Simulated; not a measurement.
We look at the formation energy of the neutral 2 V_C in TaC (rock salt, Fm-3m). Reaction: 32 TaC (rock salt) → cell A + 2 C (graphite).

Cell A: a supercell of 64 sites of TaC (rock salt, Fm-3m) with two empty C sites amid 6 Ta; the closest two of these centres are 7.7 Å apart; spin state with PBE: run without spin, k-point mesh 3×3×3.
```
CELL_PARAMETERS angstrom
      8.88947     0.00000     0.00000
      0.00000     8.88947     0.00000
      0.00000     0.00000     8.88947
ATOMIC_POSITIONS crystal
  Ta 0.99436 0.00000 0.00000
  Ta 0.00000 0.25000 0.25000
  Ta 0.25000 0.00000 0.25564
  Ta 0.25000 0.25564 0.00000
  C  0.25000 0.24972 0.24972
  C  0.00028 0.00000 0.24972
  C  0.00028 0.24972 0.00000
  Ta 0.00000 0.00000 0.50000
  Ta 0.00000 0.25000 0.75000
  Ta 0.25000 0.00000 0.74436
  Ta 0.25000 0.25000 0.50000
  C  0.25000 0.00000 0.50000
  C  0.25000 0.24972 0.75028
  C  0.00028 0.00000 0.75028
  C  0.99972 0.25028 0.50000
  Ta 0.00000 0.50000 0.00000
  Ta 0.00000 0.75000 0.25000
  Ta 0.25000 0.50000 0.25000
  Ta 0.25000 0.74436 0.00000
  C  0.25000 0.50000 0.00000
  C  0.25000 0.75028 0.24972
  C  0.99972 0.50000 0.25028
  C  0.00028 0.75028 0.00000
  Ta 0.00564 0.50000 0.50000
  Ta 0.00000 0.75000 0.75000
  Ta 0.25000 0.50000 0.75000
  Ta 0.25000 0.75000 0.50000
  C  0.25000 0.50000 0.50000
  C  0.25000 0.75028 0.75028
  C  0.99972 0.50000 0.74972
  C  0.99972 0.74972 0.50000
  Ta 0.50564 0.00000 0.00000
  Ta 0.50000 0.25000 0.25000
  Ta 0.75000 0.00000 0.25000
  Ta 0.75000 0.25000 0.00000
  C  0.75000 0.00000 0.00000
  C  0.75000 0.25028 0.25028
  C  0.49972 0.00000 0.24972
  C  0.49972 0.24972 0.00000
  Ta 0.50000 0.00000 0.50000
  Ta 0.50000 0.25000 0.75000
  Ta 0.75000 0.00000 0.75000
  Ta 0.75000 0.24436 0.50000
  C  0.75000 0.00000 0.50000
  C  0.75000 0.25028 0.74972
  C  0.49972 0.00000 0.75028
  C  0.50028 0.25028 0.50000
  Ta 0.50000 0.50000 0.00000
  Ta 0.50000 0.75000 0.25000
  Ta 0.75000 0.50000 0.24436
  Ta 0.75000 0.75000 0.00000
  C  0.75000 0.50000 0.00000
  C  0.75000 0.74972 0.25028
  C  0.50028 0.50000 0.25028
  C  0.49972 0.75028 0.00000
  Ta 0.49436 0.50000 0.50000
  Ta 0.50000 0.75000 0.75000
  Ta 0.75000 0.50000 0.75564
  Ta 0.75000 0.75564 0.50000
  C  0.75000 0.74972 0.74972
  C  0.50028 0.50000 0.74972
  C  0.50028 0.74972 0.50000
```

Reference: C (graphite, P6₃/mmc), 4 atoms in the cell, k-point mesh 18×18×6 on the run's own vectors. Conventional cell: a = b = 2.4650 Å, c = 6.7419 Å, α = β = 90.00°, γ = 120.00°.

Reference: TaC (rock salt, Fm-3m), 64 atoms in the cell, the relaxed perfect crystal repeated, atoms not moved again, k-point mesh 3×3×3 on the run's own vectors.

Computed with an electronic-structure code (plane waves, PAW), the program's default PAW set, cutoff 420 eV, 500 eV for r2SCAN. The structures are at rest with PBE+D3(BJ), within the held lattices; other levels are single points on them. Neutral cells; Fermi-Dirac smearing of at most 0.05 eV in the solids, energies taken to zero width. The lattices are those relaxed with PBE+D3(BJ), so at other levels the solids can be strained, which adds to the spread. Larger cells are relaxed from a start prepared with the learned potential CHGNet, on a coarser mesh till forces fall under 0.03 eV/Å, which some starts already meet. A dispersion term (D3(BJ), or D4 for r2SCAN) was computed beside these levels and is taken off wherever the name lacks it. No zero-point or thermal terms. Cells are local rest points, mostly with their start's symmetry. Spin-orbit coupling is left out. No correction for cell size. Mesh and cell size may move defect energies by 0.1 eV or more. The value holds for the reservoirs listed; other chemical potentials shift it. Cell A has symmetry Im-3m within 0.02 Å and got no random move, so less symmetric positions, which may lie lower, weren't tried.

Question: Give the value at the level r2SCAN.

Answer: 0.17 eV, for 32 TaC (rock salt) → cell A + 2 C (graphite).

Question: How does the value move with the functional?

Answer: 
```tsv
Level	value (eV)	less r2SCAN
PBE+D3(BJ)	0.31	0.14
r2SCAN+D4	0.33	0.16
```

The levels shown span 0.16 eV, from r2SCAN (0.17) to r2SCAN+D4 (0.33).

The program is a first-principles code.
